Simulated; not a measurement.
**Step by step: formation energy of SnS2 (CdI2 type, P-3m1) from the elements**

Consider the formation energy of SnS2 (CdI2 type, P-3m1) from the elements. Reaction: 2 S (Fddd) + Sn (white tin) → SnS2 (CdI2 type). Negative: the products are lower in energy. The value is per atom of the solid.

SnS2 (CdI2 type, P-3m1), 3 atoms in the cell. Conventional cell: a = 3.669 Å, b = 3.669 Å, c = 5.806 Å, α = 90.00°, β = 90.00°, γ = 120.00°.

Setting: static, neutral cells (PAW) whose structures rest at the PBE+D3(BJ) level. The program runs with its PAW set soft_1. Other levels take these structures. The lattices are those relaxed with PBE+D3(BJ), so at other levels the solids can be strained, which adds to the spread. Larger cells are relaxed from a start prepared with the learned potential CHGNet, on a coarser mesh till forces fall under 0.03 eV/Å, which some starts already meet. The runs are scalar-relativistic, without spin-orbit coupling.

Total energies of the cells in eV, at zero smearing width. They compare only within one column; the weights balance every element.

| cell | atoms | weight | r2SCAN+D4 | LDA |
|---|---|---|---|---|
| SnS2 (CdI2 type) | 3 | +16 | -7852.16467 | -7619.84520 |
| S (Fddd) | 32 | −1 | -28989.13610 | -27823.40384 |
| Sn (white tin) | 2 | −8 | -12077.43633 | -11759.17365 |

r2SCAN+D4: 16 × (-7852.16467) − (-28989.13610) − 8 × (-12077.43633) = -26.008 eV; dividing by 48 atoms gives -0.54 eV/atom.

LDA: 16 × (-7619.84520) − (-27823.40384) − 8 × (-11759.17365) = -20.730 eV; dividing by 48 atoms gives -0.43 eV/atom.

What follows from the r2SCAN+D4 value: A formula unit of SnS2 has 3 atoms, so it forms with -0.5418 × 3 = -1.625 eV, or -156.8 kJ/mol at 96.485 kJ/mol per eV.
